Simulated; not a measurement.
A bare Ta wire along [110], 31 atoms a period, off equilibrium:

```
CELL_PARAMETERS angstrom
     20.50000     0.00000     0.00000
      0.00000    21.00000     0.00000
      0.00000     0.00000     4.68105
ATOMIC_POSITIONS crystal
  Ta 0.27166 0.34238 0.00000
  Ta 0.27166 0.42119 0.50000
  Ta 0.27166 0.50000 0.00000
  Ta 0.27166 0.57881 0.50000
  Ta 0.27166 0.65762 0.00000
  Ta 0.38583 0.26357 0.00000
  Ta 0.38583 0.34238 0.50000
  Ta 0.38583 0.42119 0.00000
  Ta 0.38583 0.50000 0.50000
  Ta 0.38583 0.57881 0.00000
  Ta 0.38583 0.65762 0.50000
  Ta 0.38583 0.73643 0.00000
  Ta 0.50000 0.26357 0.50000
  Ta 0.50000 0.34238 0.00000
  Ta 0.50000 0.42119 0.50000
  Ta 0.50000 0.50000 0.00000
  Ta 0.50000 0.57881 0.50000
  Ta 0.50000 0.65762 0.00000
  Ta 0.50000 0.73643 0.50000
  Ta 0.61417 0.26357 0.00000
  Ta 0.61417 0.34238 0.50000
  Ta 0.61417 0.42119 0.00000
  Ta 0.61417 0.50000 0.50000
  Ta 0.61417 0.57881 0.00000
  Ta 0.61417 0.65762 0.50000
  Ta 0.61417 0.73643 0.00000
  Ta 0.72834 0.34238 0.00000
  Ta 0.72834 0.42119 0.50000
  Ta 0.72834 0.50000 0.00000
  Ta 0.72834 0.57881 0.50000
  Ta 0.72834 0.65762 0.00000
```

The numbers are results of PBE (plane waves to 420 eV, PAW), not measurements. Mesh 1×1×14. No spin polarisation, so a magnetic state wasn't tested. Periodic along z alone, with about 11 Å of vacuum beside it. An idealised model, cut from the bulk lattice. Values not marked SOC lack spin–orbit coupling. Fermi–Dirac width 0.05 eV.

Problem. What forces act on the atoms (eV/Å, in the order given)?

Solution. 
```json
[
 {"atom": "Ta1", "Fx": "1.852", "Fy": "0.864", "Fz": "0.000"},
 {"atom": "Ta2", "Fx": "0.724", "Fy": "-0.063", "Fz": "0.000"},
 {"atom": "Ta3", "Fx": "0.098", "Fy": "0.000", "Fz": "0.000"},
 {"atom": "Ta4", "Fx": "0.724", "Fy": "0.063", "Fz": "0.000"},
 {"atom": "Ta5", "Fx": "1.852", "Fy": "-0.864", "Fz": "0.000"},
 {"atom": "Ta6", "Fx": "0.419", "Fy": "1.953", "Fz": "0.000"},
 {"atom": "Ta7", "Fx": "-0.581", "Fy": "-0.899", "Fz": "0.000"},
 {"atom": "Ta8", "Fx": "-0.517", "Fy": "-0.720", "Fz": "0.000"},
 {"atom": "Ta9", "Fx": "-0.364", "Fy": "0.000", "Fz": "0.000"},
 {"atom": "Ta10", "Fx": "-0.517", "Fy": "0.720", "Fz": "0.000"},
 {"atom": "Ta11", "Fx": "-0.581", "Fy": "0.899", "Fz": "0.000"},
 {"atom": "Ta12", "Fx": "0.419", "Fy": "-1.953", "Fz": "0.000"},
 {"atom": "Ta13", "Fx": "0.000", "Fy": "1.458", "Fz": "0.000"},
 {"atom": "Ta14", "Fx": "0.000", "Fy": "-1.103", "Fz": "0.000"},
 {"atom": "Ta15", "Fx": "0.000", "Fy": "-0.409", "Fz": "0.000"},
 {"atom": "Ta16", "Fx": "0.000", "Fy": "0.000", "Fz": "0.000"},
 {"atom": "Ta17", "Fx": "0.000", "Fy": "0.409", "Fz": "0.000"},
 {"atom": "Ta18", "Fx": "0.000", "Fy": "1.103", "Fz": "0.000"},
 {"atom": "Ta19", "Fx": "0.000", "Fy": "-1.458", "Fz": "0.000"},
 {"atom": "Ta20", "Fx": "-0.419", "Fy": "1.953", "Fz": "0.000"},
 {"atom": "Ta21", "Fx": "0.581", "Fy": "-0.899", "Fz": "0.000"},
 {"atom": "Ta22", "Fx": "0.517", "Fy": "-0.720", "Fz": "0.000"},
 {"atom": "Ta23", "Fx": "0.364", "Fy": "0.000", "Fz": "0.000"},
 {"atom": "Ta24", "Fx": "0.517", "Fy": "0.720", "Fz": "0.000"},
 {"atom": "Ta25", "Fx": "0.581", "Fy": "0.899", "Fz": "0.000"},
 {"atom": "Ta26", "Fx": "-0.419", "Fy": "-1.953", "Fz": "0.000"},
 {"atom": "Ta27", "Fx": "-1.852", "Fy": "0.864", "Fz": "0.000"},
 {"atom": "Ta28", "Fx": "-0.724", "Fy": "-0.063", "Fz": "0.000"},
 {"atom": "Ta29", "Fx": "-0.098", "Fy": "0.000", "Fz": "0.000"},
 {"atom": "Ta30", "Fx": "-0.724", "Fy": "0.063", "Fz": "0.000"},
 {"atom": "Ta31", "Fx": "-1.852", "Fy": "-0.864", "Fz": "0.000"}
]
```
